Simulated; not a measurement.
AlN under a change: uniaxial strain ε_zz = −1.50 %

Consider AlN in the zinc blende structure (space group F-43m, No. 216; a = 4.4032 Å). Axes: x, y, z lie along the cube axes.

The change: uniaxial strain ε_zz = −1.50 %, all other strain components held at zero; the atoms relax in the strained cell.

Computed with PBE (PAW, no spin-orbit coupling). Γ-centred 13×13×13 mesh, Fermi–Dirac width 0.05 eV.

The volume per atom falls by 0.16 Å³ to 10.51 Å³ and the shortest interatomic distance falls by 0.0095 Å to 1.897 Å. The energy grows by 2.1 meV/atom and the pressure (mean of the normal stresses, compression positive) goes from zero to 2.98 GPa. The band gap decreases by 0.075 eV (3.31 eV → 3.24 eV) and the gap character is indirect, Γ → M. The smallest direct gap goes up by 0.09 eV, from 3.98 eV to 4.07 eV and the electron mass changes from 0.53 mₑ along k, 0.33 mₑ across (at X) to 0.50 mₑ along k, 0.33 mₑ across (at X). The valence-band top at Γ (three highest levels, from the VBM) becomes 0.00, -0.06, -0.06 eV (base: 0.00, 0.00, 0.00 eV) and the valley order (the lowest conduction-band minima on the path, energy above the VBM, named in the base's zone) changes from X along ⟨100⟩ 3.31 eV; Γ 3.98 eV to X along [001] 3.24 eV; X along [100] 3.30 eV; Γ 4.07 eV. The stress (xx, yy, zz, yz, xz, xy; compression positive) comes out as (2.35, 2.35, 4.24, 0.00, 0.00, 0.00) GPa.

Final structure:

```
CELL_PARAMETERS angstrom
      0.00000     2.20159     2.16856
      2.20159     0.00000     2.16856
      2.20159     2.20159     0.00000
ATOMIC_POSITIONS crystal
  Al 0.00000 0.00000 0.00000
  N  0.25000 0.25000 0.25000
```

Effective masses come from finite differences of ±0.01 Å⁻¹. Along k means along the line from Γ to the band edge. Whether these cells are dynamically stable was not tested. This is not the structure that AlN has at room temperature and ambient pressure. k-point labels follow each cell's own Brillouin zone.
